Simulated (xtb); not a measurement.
xtb 6.7.1, GFN1-xTB: Ni(OMe)(hfac)(dme), charge 0, multiplicity 3, 36 atoms. The geometry is a generated start, not checked to be a minimum at this level.

```yaml
method: GFN1-xTB
"--acc": 1 (default)
"--etemp (K)": 300 (default)
detailed input (--input): "none: ANC optimiser, Lindh (1995) Hessian, microcycle=20, maxdispl=1.0, hlow=0.01 (default)"
basis_functions: 122
valence_electrons: 136
```

Charge 0 and multiplicity 3 are set for this test and not shown to be the ground state. GFN-xTB has no spin term: --uhf 2 sets the occupations alone.

The structure is relaxed from this start with --opt LEVEL for the levels crude, sloppy, loose, lax, normal, tight, vtight, extreme, once each. Up to the end of the extreme run atoms move by at most 2.2 Å along an axis.

**Question.** Choose the cheapest level whose final energy lies within 5 meV of that of extreme.

**Answer.** vtight: 171 cycles against 179, ending 0.0083 meV above.

```csv
level,cycles,energy above the extreme run (meV),gradient norm (eV/Å)
crude,4,130,0.35
sloppy,15,83,0.15
loose,18,78,0.16
lax,21,75,0.10
normal,32,70,0.028
tight,43,69,0.013
vtight,171,under 0.01,0.0022
extreme,179,—,0.0014
```
